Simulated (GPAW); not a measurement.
Band structure of FeTe2 (Pnnm, 6 atoms in the cell).

```xyz
6
Lattice="5.2440 0.0000 0.0000 0.0000 6.2428 0.0000 0.0000 0.0000 3.8745" Properties=species:S:1:pos:R:3 pbc="T T T"
Fe     0.0000     0.0000     0.0000
Fe     2.6220     3.1214     1.9372
Te     1.1764     2.2648     0.0000
Te     4.0677     3.9780     0.0000
Te     3.7984     0.8566     1.9372
Te     1.4456     5.3862     1.9372
```

Computed with PBEsol, GPAW PAW datasets PBEsol (made by gpaw-setup) (plane waves; GPAW).

Settings: mode = pw; ecut = 800 eV; xc = PBEsol; kpts = 3 3 4; mesh shift (steps) = 0 0 0; occupations.name = fermi-dirac; occupations.width = 0.1 eV; nbands = -12; convergence.density = 1e-05 e/electron; convergence.energy = 1e-05 eV/electron; symmetry.symmorphic = false; symmetry.tolerance = 0.0005; maxiter = 100; bandpath_npoints = 40.

The starting cell comes from a database of computed structures (which also holds hypothetical and non-ambient phases and stackings), without a prior relaxation at this level. Spin-orbit coupling is off. Spin polarisation is off, so a magnetic state, if there is one, cannot be reached.

Levels in eV from the Fermi level, bands 17 to 24:
| point | 17 | 18 | 19 | 20 | 21 | 22 | 23 | 24 |
|---|---|---|---|---|---|---|---|---|
| Γ | -1.05 | -0.96 | -0.62 | -0.32 | 0.40 | 1.24 | 2.31 | 2.66 |
| X | -0.93 | -0.93 | -0.82 | -0.82 | 0.65 | 0.65 | 0.93 | 0.93 |
| S | -0.84 | -0.84 | -0.77 | -0.77 | 0.46 | 0.46 | 1.32 | 1.32 |
| Y | -0.95 | -0.95 | -0.42 | -0.42 | 1.11 | 1.11 | 1.64 | 1.64 |
| Z | -0.97 | -0.97 | -0.61 | -0.61 | 0.45 | 0.45 | 1.97 | 1.97 |
| U | -1.44 | -1.44 | -0.81 | -0.81 | 0.03 | 0.03 | 1.28 | 1.28 |
| R | -0.79 | -0.79 | -0.78 | -0.78 | 0.83 | 0.83 | 1.31 | 1.31 |
| T | -1.11 | -1.11 | -1.11 | -1.11 | 0.48 | 0.48 | 1.53 | 1.53 |

No band crosses the Fermi level by more than 0.03 eV along this path.
